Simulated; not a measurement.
Data:

End structure of the (110) surface of germanium, Sb on one of 2 atoms of the third shell, H on every dangling bond (bottom of the slab: built like the top, H on every dangling bond, free):

```
CELL_PARAMETERS angstrom
      4.07294     0.00000     0.00000
      0.00000     5.76000     0.00000
      0.00000     0.00000    31.00000
ATOMIC_POSITIONS crystal
  Ge 0.00000 0.99494 0.30464
  Ge 0.50000 0.75336 0.30480
  Ge 0.50000 0.49779 0.36913
  Ge 0.00000 0.25022 0.36902
  Ge 0.00000 0.99784 0.43441
  Ge 0.50000 0.75111 0.43437
  Ge 0.50000 0.50000 0.50000
  Ge 0.00000 0.25000 0.50000
  Sb 0.00000 0.00309 0.57453
  Ge 0.50000 0.70261 0.57235
  Ge 0.50000 0.49625 0.64370
  Ge 0.00000 0.25304 0.64831
  Ge 0.00000 0.98774 0.71132
  Ge 0.50000 0.74832 0.70875
  H  0.00000 0.15039 0.26348
  H  0.50000 0.59702 0.26377
  H  0.00000 0.14047 0.75289
  H  0.50000 0.57928 0.74813
```

Set-up: 18 atoms, 14.8 Å thick at the start with caps and adatoms; mesh 7x5x1; 0.025 eV smearing; dipole correction on; 2 atoms held, the rest relaxed; start symmetry kept, larger cells not searched; spin-polarised, no spin-orbit, no U. The slab shows no gap on its mesh. The starting moment vanished. In PBE it is, or lies within 0.01 eV a 1x1 cell of, the lowest of the 2 structures of its composition computed so far; larger cells were not tried.

**Question.** What is the computed work function of the top face (unnamed code with PBE)?

**Answer.** 3.53 eV
